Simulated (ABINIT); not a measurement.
# Convergence study of the k-point mesh for KCl (I4mm, 2 atoms in the cell)

```
KCl
1.0
    0.00000     3.13557     3.13557
    3.13557     0.00000     3.13557
    3.13557     3.13557     0.00000
K Cl
1 1
Direct
  0.00797   0.00797   0.99203
  0.50000   0.50000   0.50000
```

Computed with PBE, norm-conserving pseudopotentials (PseudoDojo nc-sr-05 PBE standard) (plane waves; ABINIT).

Base settings: pseudos = [K.upf, Cl.upf]; ecut = 37 Ha; ixc = 11; occopt = 3; tsmear = 0.02 eV; ngkpt = 3 3 3; nshiftk = 1; shiftk = 0 0 0; potentials = PseudoDojo nc-sr-05 PBE standard; nband = 13.

The second cell is the first with its lattice scaled by 0.98.

Only quantities that move along the ladder and can be compared are tabulated.

The count of work is k-points × plane waves × bands × iterations; it is no time. 

The starting cell has typed, rounded lattice constants, without a prior relaxation at this level. Its lattice was rescaled by up to half a per cent. One atom was moved a little off its site on purpose.

| ngkpt | free energy less the last step's (meV/atom) | energy of the compressed cell less the first (meV/atom) | pressure (GPa) | gap on the mesh (eV) | count of work / last |
|---|---|---|---|---|---|
| 2 2 2 | 36.27 | 23.70 | 1.37 | 5.192 | 0.0041 |
| 3 3 3 | 1.55 | 19.02 | 0.99 | 5.224 | 0.012 |
| 4 4 4 | 0.10 | 18.77 | 0.97 | 5.226 | 0.027 |
| 5 5 5 | 0.01 | 18.74 | 0.97 | 5.226 | 0.037 |
| 6 6 6 | 0.00 | 18.74 | 0.97 | 5.227 | 0.055 |
| 7 7 7 | 0.00 | 18.74 | 0.97 | 5.227 | 0.083 |
| 9 9 9 | 0.00 | 18.74 | 0.97 | 5.227 | 0.16 |
| 10 10 10 | 0.00 | 18.74 | 0.97 | 5.227 | 0.21 |
| 12 12 12 | 0.00 | 18.74 | 0.97 | 5.227 | 0.34 |
| 14 14 14 | 0.00 | 18.74 | 0.97 | 5.227 | 0.51 |
| 18 18 18 | 0.00 | 18.74 | 0.97 | 5.227 | 1.0 |

Coarsest ngkpt that holds the free energy within 5 meV/atom of the last step, with all finer ones: 3 3 3, at 0.012 of the last step's count of work; the step before is off by 36 meV/atom.

Coarsest ngkpt that holds the pressure within 0.1 GPa of the last step, with all finer ones: 3 3 3, at 0.012 of the last step's count of work; the step before is off by 0.40 GPa.

The energy difference between the two cells stays within 1 meV/atom of the last step's from 3 3 3 on, the total only from 4 4 4 on: much of the error is common to both cells and cancels.
